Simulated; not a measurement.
Take PbSe in the rock salt structure (space group Fm-3m, No. 225) as the base.

```
CELL_PARAMETERS angstrom
      0.00000     3.10889     3.10889
      3.10889     0.00000     3.10889
      3.10889     3.10889     0.00000
ATOMIC_POSITIONS crystal
  Pb 0.00000 0.00000 0.00000
  Se 0.50000 0.50000 0.50000
```

Cartesian axes are those of the cell as printed.

The values are results of PBE (plane waves to 420 eV, PAW, without spin-orbit coupling), not measurements.

Before the change:

The pressure is -0.01 GPa. The valley order comes out as L along ⟨111⟩ 0.43 eV; a point along ⟨110⟩, about 0.6 Å⁻¹ from Γ 1.22 eV.

One thing is altered: uniaxial strain ε_zz = +2.50 %, all other strain components held at zero; the atoms relax in the strained cell.

**Question.** How does this affect the pressure?

**Answer.** The pressure (mean of the normal stresses, compression positive) decreases by 1.01 GPa to -1.02 GPa.

**Question.** What does the calculation give for the energy relative to the base after the change?

**Answer.** The energy increases by 6.1 meV/atom.

**Question.** What happens to the valley order?

**Answer.** The valley order (the lowest conduction-band minima on the path, energy above the VBM, named in the base's zone) becomes L along [1-11] 0.49 eV; a point along [1-10], about 0.6 Å⁻¹ from Γ 1.27 eV; a point along [001], about 0.4 Å⁻¹ from Γ 1.93 eV (base: L along ⟨111⟩ 0.43 eV; a point along ⟨110⟩, about 0.6 Å⁻¹ from Γ 1.22 eV).

With Pb present, leaving out spin-orbit coupling can change the band edges. The levels and masses belong to the bands next to the band gap. No phonon test of stability was made.

The program is a first-principles code.
